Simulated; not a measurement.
Bond-angle distributions (per cent of the angles at each element, bins of 10°) of a relaxed model of amorphous Hf$_{16}$O$_{32}$ at 9.20 g/cm³. These are PBE, scalar-relativistic without spin-orbit coupling (plane waves to 420 eV, PAW) values and carry that method's errors.

Preparation: random packing, a CHGNet melt and quench, and a DFT relaxation. O atoms were pushed apart under 1.9 Å during the dynamics, to hinder bonds among them. The hot cell started wider than the set density and was brought back towards it in steps. It is the lowest in DFT energy of 8 quenches. It is a model cell: composition and starting density were chosen by hand, and all elements were melted together. No dispersion term was used. Its density started from a set value of 9.20 and ended at 9.20 g/cm³. Cooling (nominally 240 K/ps over its main leg) ran many orders faster than in experiment, which tends to leave more defects and strain. One small periodic cell is one sample of the glass; other quenches scatter about these values. The volume was held where the preparation left it and the shape relaxed, at a PBE pressure of -2.2 GPa (tension). Stress components on the final sampling reach 2.2 GPa.

Cut-offs for bonds: Hf-Hf 3.34 Å, Hf-O 2.66 Å, O-O 1.58 Å. Two cations that share two anions don't count as bonded, nor two that share one unless they lie closer than Hf-Hf 3.25 Å.

```tsv
angle (°)	at Hf	at O
50-60	0	0
60-70	6	0
70-80	27	0
80-90	15	5
90-100	10	17
100-110	8	35
110-120	5	10
120-130	6	11
130-140	6	9
140-150	9	11
150-160	6	2
160-170	2	0
170-180	1	0
```

They go with these counts of neighbours within the cut-offs, cation contacts included: Hf mean 6.4, most often 6; O mean 3.2, most often 3.
